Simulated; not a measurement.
```yaml
crystal:
  lattice:
    - [3.25388, 0.00000, 0.00000]
    - [-1.62694, 2.81794, 0.00000]
    - [0.00000, 0.00000, 23.83000]
  atoms:
    - { symbol: P, position: [0.33333, 0.66667, 0.38354] }
    - { symbol: P, position: [0.66667, 0.33333, 0.43570] }
    - { symbol: P, position: [0.00000, 0.00000, 0.56426] }
    - { symbol: P, position: [0.66667, 0.33333, 0.61649] }
```

Values marked by level come from PBE+D3(BJ) (plane waves to 420 eV, PAW); PBE (plane waves to 420 eV, PAW); r2SCAN (plane waves to 500 eV, PAW); HSE06 (plane waves to 420 eV, PAW). Geometries and values that name no level are of the first. Spin–orbit coupling is left out; PBE gaps are too small against experiment. Its k-point mesh 12×12×1, Fermi–Dirac width 0.01 eV. HSE06 ran on meshes of its own (9×9×1); its edges and gaps are taken over the mesh and over extra points off it, mostly where PBE has its edges. A dipole correction is on.

Question: Name the layers and their stacking, and give its binding and gap.

Answer: 2 layers of blue-P, started at antiparallel, shifted by (1/3,2/3) (facing atoms over hollows or bridges; blue-P a predicted or substrate-bound sheet, here free).
The step of the vacuum level across the stack (top less bottom) comes out as -0.10 eV and the interaction energy of the frozen layers comes out as -19.5 meV/Å². The interaction energy without the D3 term at this geometry is +7.9 meV/Å². The interaction energy at r2SCAN, without a dispersion term, at this geometry comes out as +2.5 meV/Å² and the r2SCAN gap over the mesh and listed points off it comes out as 1.21 eV. The spacing and interaction energy when relaxed at plain PBE (a flat surface, so the spacing is loose) is 4.8 Å and -0.4 meV/Å². Back at the PBE+D3(BJ) geometry given above, the PBE gap over the mesh and listed points off it is 0.97 eV, indirect (lowest direct gap 1.69 eV). The valence and conduction edges under the vacuum level of the lower face is 5.47 and 4.49 eV and the HSE06 gap at the same geometry is 1.69 eV.
